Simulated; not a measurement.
A computed series for HfC: response to strain

Take HfC in the rock salt structure (space group Fm-3m, No. 225; a = 4.607 Å; relaxed with 0.1 eV smearing) as the base. Axes: x, y, z lie along the cube axes.

Strains are applied to the cell and any free atomic positions relax.

The values are results of PBEsol, PAW, 420 eV (without spin-orbit coupling), not measurements.

Candidates:
(a) uniaxial strain ε_zz = −2.00 %
(b) uniaxial strain ε_zz = −1.00 %
(c) uniaxial strain ε_zz = +0.50 %

Notes on the quantities. energy relative to the base: free energy F.

Question: Order them by energy relative to the base, highest first.

Answer: (a) uniaxial strain ε_zz = −2.00 % (+8.8 meV/atom), (b) uniaxial strain ε_zz = −1.00 % (+2.1 meV/atom), (c) uniaxial strain ε_zz = +0.50 % (+0.5 meV/atom)

No phonon test of stability was made. All final runs are without spin polarisation.
